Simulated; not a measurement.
Here is the system:

```yaml
crystal:
  lattice:
    - [0.00000, 5.73955, 5.65346]
    - [5.73955, 0.00000, 5.65346]
    - [5.73955, 5.73955, 0.00000]
  atoms:
    - { symbol: Bi, position: [0.00000, 0.00000, 0.00000] }
    - { symbol: Ag, position: [0.50000, 0.50000, 0.50000] }
    - { symbol: Cs, position: [0.25000, 0.25000, 0.25000] }
    - { symbol: Cs, position: [0.75000, 0.75000, 0.75000] }
    - { symbol: Br, position: [0.25089, 0.74911, 0.25089] }
    - { symbol: Br, position: [0.25089, 0.74911, 0.74911] }
    - { symbol: Br, position: [0.74911, 0.25089, 0.74911] }
    - { symbol: Br, position: [0.74911, 0.25089, 0.25089] }
    - { symbol: Br, position: [0.25369, 0.25369, 0.74631] }
    - { symbol: Br, position: [0.74631, 0.74631, 0.25369] }
```

No spin polarisation.

All numbers come from DFT with PBE, PAW potentials and a 420 eV plane-wave cutoff, no spin-orbit coupling. k-mesh 5×5×5 (Γ-centred); smearing 0.05 eV (Fermi–Dirac).

Task: Estimate the band gap.

Result: 1.24 eV.

Task: Predict the space group.

Result: I4/mmm (No. 139).

Spin-orbit coupling, missing from the scalar runs, can matter with Bi. The cells carry an imposed strain or load. Whether these cells are dynamically stable was not tested. The cell was made from Cs2AgBiBr6 (space group Fm-3m, No. 225) by this change: uniaxial strain ε_zz = −1.50 %.
